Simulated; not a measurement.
Start from ZrO2 in the fluorite structure (space group Fm-3m, No. 225; a = 5.0641 Å).

Perturbation: C replaces 50.0 % of the O, ordered in a cell of 6 atoms (starting symmetry P4/nmm) and fully relaxed.

The other end (x = 1) is ZrC2 in the fluorite structure (space group Fm-3m, No. 225; a hypothetical phase, not in the database extracts checked): 12.36 Å³/atom, gap zero; this end may not be an ambient phase.

Levels (PAW): PBEsol (420 eV, scalar-relativistic without spin-orbit coupling); r2SCAN (500 eV, spin-orbit coupling left out).

The geometry is relaxed with PBEsol.

```
Property           Value
---------------  -------
PBEsol pressure  0.0 GPa
```

With r2SCAN at the same geometry, the pressure goes from zero to 4.5 GPa.

Single points use the geometry relaxed with PBEsol. Their cutoffs differ, which shifts pressures a little. These are small ordered cells, not random alloys; other orderings at the same x differ. Stability against distortions was not tested. All final runs are without spin polarisation. ZrC2 has a high density of states at the Fermi level and may be magnetic at this level. Under x(C) = 0.5, 6 atoms, P4/nmm the cell changed shape so far that it is another structure. This is not the structure that ZrO2 has at room temperature and ambient pressure. The zero or small gap of ZrCO can change with the level of theory.
